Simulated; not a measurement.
## How the lattice parameter a of AlN (Fm-3m, No. 225, 2 atoms in the cell; start mp-1330; high-pressure phase) moves with the method

No measured value is used here.

```json
[
 {"level (code)": "LDA", "value (Å)": "4.011"},
 {"level (code)": "PBE", "value (Å)": "4.071"},
 {"level (code)": "PBEsol", "value (Å)": "(withheld)"},
 {"level (code)": "PBE-D3(BJ)", "value (Å)": "4.035"},
 {"level (code)": "PBE-D4", "value (Å)": "4.035"},
 {"level (code)": "r²SCAN", "value (Å)": "(withheld)"},
 {"level (code)": "r²SCAN-D4", "value (Å)": "(withheld)"},
 {"level (code)": "r²SCAN+rVV10", "value (Å)": "4.033"},
 {"level (code)": "HSE06", "value (Å)": "4.030"}
]
```

### Question
Complete the blanks.

### Answer

- PBEsol, value (Å): 4.045
- r²SCAN, value (Å): 4.038
- r²SCAN-D4, value (Å): 4.026

PBE, PBE-D3(BJ), PBE-D4, r²SCAN-D4, HSE06: the relaxation could not lower the start's symmetry, so the cell can be a saddle point above a distorted one. Cutoffs and k meshes differ between the levels. The program's density-functional and Hartree–Fock values are scalar-relativistic unless marked +SOC, with PAW data made under PBE.

A start named mp-… is a Materials Project structure, which need not be a measured phase.
